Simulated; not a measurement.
Worked example: self-consistent single point of ZrNbCN (R3m, 4 atoms in the cell) in the unnamed code.

Level of theory: PBEsol, PAW files made with PBE (plane waves; the unnamed code).

```xyz
4
Lattice="1.6027 0.9253 5.2653 -1.6027 0.9253 5.2653 0.0000 -1.8507 5.2653" Properties=species:S:1:pos:R:3 pbc="T T T"
Zr     0.0000     0.0000     3.9861
Nb     0.0000     0.0000    11.7960
C      0.0000     0.0000     0.0518
N      0.0000     0.0000     7.8599
```

Reference input (self-consistent single point, DFT, LDA (PW92), plane waves, PAW files made with PBE): kpoints.mp_grid.grid = 11 11 11; hamiltonian.xc = lda; hamiltonian.pseudopotentials = {kind: paw} (the program's default PAW files); scf.occupations.method = fermi_dirac; scf.occupations.width = 0.1 eV. This run's input differs from it in these lines:

Unnamed-code input:
```diff
@@ -13,3 +13,3 @@
 hamiltonian:
-  xc: lda
+  xc: pbesol
   pseudopotentials: { paw: { folder: ./paw }, kind: paw }
```

Log, with long lists cut:

```
SCF iter   1: F=—  HF=-9258.939545 eV  |F-HF|=—  |Δ(HF+E_count)|=         —  Δρ=1.38e-1  dr2=2.40e1  ethr=3.10e-3  ⟨swp⟩=5.0  Hψ=13214  notcnv=0
all-band conjugate gradients solve this SCF's bands
preconditioner: auto → Kerker (q_TF=auto, 2.586 Å⁻¹)
SCF iter   2: F=—  HF=-9254.812120 eV  |F-HF|=—  |Δ(HF+E_count)|=    4.13e0  Δρ=5.00e-2  dr2=3.69e0  ethr=3.10e-3  ⟨swp⟩=3.0  Hψ=7475  notcnv=0
   [... lines left out ...]
SCF iter   9: F=—  HF=-9254.124859 eV  |F-HF|=—  |Δ(HF+E_count)|=   1.21e-6  Δρ=2.40e-5  dr2=4.18e-7  ethr=4.36e-8  ⟨swp⟩=2.2  Hψ=3967  notcnv=0
SCF iter  10: F=-9254.124859 eV  HF=-9254.124859 eV  |F-HF|=5.21e-9  |Δ(HF+E_count)|=   7.92e-8  Δρ=3.86e-6  dr2=8.87e-9  ethr=2.94e-10  ⟨swp⟩=5.8  Hψ=13882  notcnv=0
the search or the solves at the SCF's close seem to have found levels that the self-consistency loop had missed (the run counts 1) …
SCF 1 converged in 10 iterations: F = -9254.124859 eV  dr2 = 8.87e-9
Free energy (F): -9254.124859 eV
Internal energy: -9254.080235 eV  (E = F + TS)
E sigma→0 (E₀):  -9254.102547 eV
Entropy (-TS):   -0.044624 eV (-11.156 meV/atom)
Fermi energy:    17.709326 eV
--- Forces (eV/Å), atoms counted from 1 ---
  atom   1  Zr     0.00000000    -0.00000000    -0.19680535
  atom   2  Nb    -0.00000000     0.00000000     0.24157822
  atom   3  C     -0.00000000     0.00000000     0.01063646
  atom   4  N      0.00000000    -0.00000000    -0.05539028
--- Stress (GPa, compression-positive) ---
       -5.209767       0.000000      -0.000000
        0.000000      -5.209767      -0.000000
       -0.000000      -0.000000      -5.517700
  P = ⅓ Tr σ = -5.3124 GPa (-53.124 kbar)
  The stress holds the Pulay correction. Without it, at fixed plane waves, as pw.x and ABINIT print it: P = -5.4936 GPa
```

The run converged in 10 iterations. Against the reference run the pressure goes from -10.12 to -5.31 GPa and the largest force goes from 0.251 to 0.242 eV/Å.

The starting cell comes from a database of computed structures (which also holds hypothetical and non-ambient phases and stackings), without a prior relaxation at this level. Its lattice was rescaled by a random factor within 2.5 % of one. Spin polarisation is off. With a pressure of about -5 GPa the cell is away from its equilibrium volume at this level. The unnamed code's pressure includes its estimate of the finite-basis (Pulay) stress.
